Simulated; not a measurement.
**A computed series for VN: response to strain**

Consider VN in the rock salt structure (space group Fm-3m, No. 225; a = 4.103 Å; weakly magnetic (sensitive to the mesh)). Axes: x, y, z lie along the cube axes.

Strains are applied to the cell and any free atomic positions relax; under biaxial strain the out-of-plane vector relaxes too; under stress the whole cell relaxes.

Calculations: r2SCAN, no SOC.

Notes on the quantities. energy relative to the base: free energy F.

```tsv
variant	magnetic state	energy relative to the base	shortest interatomic distance	largest site moment
base	weakly magnetic (sensitive to the mesh)	0 meV/atom	2.051 Å	0.30 μB
biaxial strain +3.17 %, plane normal [111], relaxed out of plane	ferromagnetic	+13 meV/atom	2.081 Å	0.98 μB
isotropic strain −1.30 %	weakly magnetic (sensitive to the mesh)	+14 meV/atom	2.025 Å	0.07 μB
isotropic strain −1.28 %	weakly magnetic (sensitive to the mesh)	+13 meV/atom	2.025 Å	0.08 μB
uniaxial strain ε_xx = −3.69 %	non-magnetic	+27 meV/atom	1.976 Å	0.00 μB
uniaxial strain ε_yy = +2.55 %	ferromagnetic	+6.0 meV/atom	2.051 Å	0.80 μB
uniaxial strain ε_zz = −0.15 %	weakly magnetic (sensitive to the mesh)	0.0 meV/atom	2.048 Å	0.29 μB
uniaxial stress, 8 GPa tension along z	ferromagnetic	+5.8 meV/atom	2.051 Å	0.80 μB
tensor shear ε_yz = +3.35 %	ferromagnetic	+11 meV/atom	2.051 Å	0.67 μB
tensor shear ε_xz = −1.95 %	ferromagnetic	+4.6 meV/atom	2.051 Å	0.60 μB
```

The magnetic state is the one reached from the starting moments; the real material's order can differ, and small cells can't hold many antiferromagnetic ones. Without a gap, meshes like the base's 19×19×19 leave anisotropic stresses uncertain by several tenths of a GPa, and small strain energies with them. Beyond what the load breaks, stability against distortions was not tested. Seeded moments were not kept for the base and uniaxial strain ε_xx = −3.69 %.
